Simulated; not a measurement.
**CaS: energy against strain**

CaS (rock salt, Fm-3m, 23.296 Å³/atom at rest) under an equal strain ε in the (111) plane with the normal axis free, as in a coherent film. PBE in a plane-wave DFT program (PAW, default set), 420 eV, 10×10×10 Γ-centred mesh, Fermi-Dirac smearing 0.05 eV; ions are relaxed within the symmetry of each cell.

Here s stands for strain and y for E less E0.

| strain (%) | E less E0 (meV/atom) |
|---|---|
| -1.25 | 2.61 |
| -0.83 | 1.14 |
| -0.42 | 0.29 |
| 0.00 | 0.00 |
| 0.42 | 0.29 |
| 0.83 | 1.13 |
| 1.25 | 2.52 |
| 2.50 | ? |

Question: Fit y against s with a parabola, and predict the withheld value at s = 2.50.

Answer: Least squares gives y = 0.001 - 0.0249·s + 1.6414·s². Residuals (row less fit): 0.013, -0.012, -0.011, -0.001, 0.010, 0.019, -0.015; standard error 0.017 (degrees of freedom: 4). Twice the quadratic coefficient over the volume, 2 × 1.6414 meV × 10⁴ × 0.1602 / 23.296 Å³, is twice the biaxial elastic modulus of this plane = 226 ± 1.4 GPa. At the withheld row, y = 0.001 - 0.0249 × 2.50 + 1.6414 × 2.50² = 10.198 meV/atom. The calculation gives 9.82 meV/atom, 0.378 meV/atom below the prediction (3.8 % of the range of y in the table). The row lies outside the fitted rows, so this is an extrapolation. From the scatter of the fitted rows alone, a prediction at this place has a standard error of 0.064 meV/atom, so the miss is 5.9 times that.

One order more, fitted to all 13 runs of the series, follows each within 0.01, so the miss is the next term of a smooth law. Rows are the converged runs of the series near zero and its far end; series whose fitted rows scatter by over a few per cent of the range, as at a crossing or softening among them, aren't shown in this form. Most that stay on the fit to the last digits aren't either.
